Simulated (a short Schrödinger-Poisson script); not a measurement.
Stack: MOS inversion layer, ZrO2 on p-type Si(100), at 300 K.

From the gate side: 5.3 nm ZrO2; 880 nm Si, acceptors 2.4e17 cm⁻³.

Constants are typed, rounded textbook-type inputs, not results; the design itself was drawn at random and stands for no fabricated device. ZrO2: permittivity 25, conduction-band edge (eV) 1.45, gap (eV) 5.7, electron mass (mₑ) 0.3. Si: permittivity 11.7, conduction-band edge (eV) 0, gap (eV) 1.124, Nv at 300 K (cm⁻³) 3.1e19.

Channel valleys (confinement mass, in-plane density-of-states mass, number): Δ2 0.916, 0.19, 2; Δ4 0.19, 0.417, 4. At the gate the conduction-band edge of layer 1 lies 1.82 eV − eVg above the Fermi level of the channel; the field vanishes at the back. Gaps are held at their typed values at every temperature. Mesh 0.03 nm at interfaces.

Solved with a short Schrödinger-Poisson script written for these runs: 1D Poisson equation in equilibrium, electrons quantum, Hartree (BenDaniel-Duke, 12 states a valley, the channel's in-plane mass for all, wave functions ending at the dielectric), parabolic valleys, classical holes, full ionisation, no traps, pinning or gate leakage.

| Vg (V) | electrons (cm⁻²) | C (μF/cm²) | Δ2 E0 (meV from the Fermi level) | Δ4 E0 (meV from the Fermi level) |
|---|---|---|---|---|
| 0.3 | 3.41e9 | 0.167 | 200.6 | 246.9 |
| 0.35 | 1.98e10 | 0.248 | 154.6 | 201.9 |
| 0.4 | 9.93e10 | 0.581 | 112.1 | 160.8 |
| 0.45 | 3.43e11 | 1.18 | 78.7 | 129.7 |
| 0.5 | 7.77e11 | 1.68 | 55.7 | 109.8 |
| 0.55 | 1.34e12 | 1.99 | 39.3 | 97.1 |
| 0.6 | 1.99e12 | 2.19 | 26.7 | 88.3 |
| 0.65 | 2.69e12 | 2.33 | 16.4 | 81.7 |
| 0.7 | 3.44e12 | 2.44 | 7.5 | 76.6 |
| 0.75 | 4.21e12 | 2.52 | -0.3 | 72.4 |
| 0.8 | 5.00e12 | 2.59 | -7.4 | 68.8 |
| 0.85 | 5.82e12 | 2.64 | -14.0 | 65.7 |
| 0.9 | 6.65e12 | 2.69 | -20.2 | 62.9 |
| 0.95 | 7.49e12 | 2.72 | -26.0 | 60.4 |
| 1 | 8.35e12 | 2.76 | -31.6 | 58.1 |
| 1.05 | 9.21e12 | 2.79 | -37.0 | 55.9 |
| 1.1 | 1.01e13 | 2.81 | -42.3 | 53.9 |
| 1.15 | 1.10e13 | 2.84 | -47.4 | 52.0 |

Gate voltages with under 1e9 electrons/cm² are left out.

Q: At Vg = 1.15 V the lowest Δ2 subband lies at -47.4 meV from the Fermi level. How many electrons does it hold, and what share of all?

A: The two-dimensional density of states is g m/(πħ²) = 1.59e11 cm⁻² meV⁻¹ (both spins), kT = 25.9 meV, so n = D kT ln(1 + exp(−E/kT)) = 8.14e12 cm⁻², 0.74 of the 1.10e13 cm⁻² in all.

Q: Compare the slope of the sheet density between 1.05 and 1.15 V with the geometric capacitance of the layers between gate and channel.

A: q Δn/ΔV = 2.87 μF/cm²; ε0/Σ(t/ε) = 4.18 μF/cm². The ratio is 0.69: the channel acts as a further capacitance in series.
